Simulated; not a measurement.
## RhCl3 (C2/m, No. 12)

These are LDA (PAW) values and carry that method's errors.

Numerical settings: plane-wave cutoff 520 eV, 8×8×6 k mesh (along the axes of the cell as run), Fermi–Dirac smearing 0.01 eV, no spin polarisation, scalar-relativistic PAW data made under PBE.

Cell (measured lattice):

```xyz
8
Lattice="2.9750 -5.1500 0.0000 2.9750 5.1500 0.0000 -1.9831 0.0000 5.6946" Properties=species:S:1:pos:R:3 pbc="T T T"
Cl     0.9104     0.0000     1.2471
Cl     3.0565     0.0000     4.4475
Cl    -0.0613     1.8025     4.4475
Cl     4.0282     1.8025     1.2471
Cl     4.0282    -1.8025     1.2471
Cl    -0.0613    -1.8025     4.4475
Rh     2.9750    -3.4299     0.0000
Rh     2.9750     3.4299     0.0000
```

* **band gap**: 1.44 eV
* **smallest direct gap on the k points sampled**: 1.57 eV
* **Γ–Γ gap**: 1.95 eV

Note: cell and atoms aren't relaxed at this level (largest force component 0.29 eV/Å).

Spin–orbit coupling is not included.
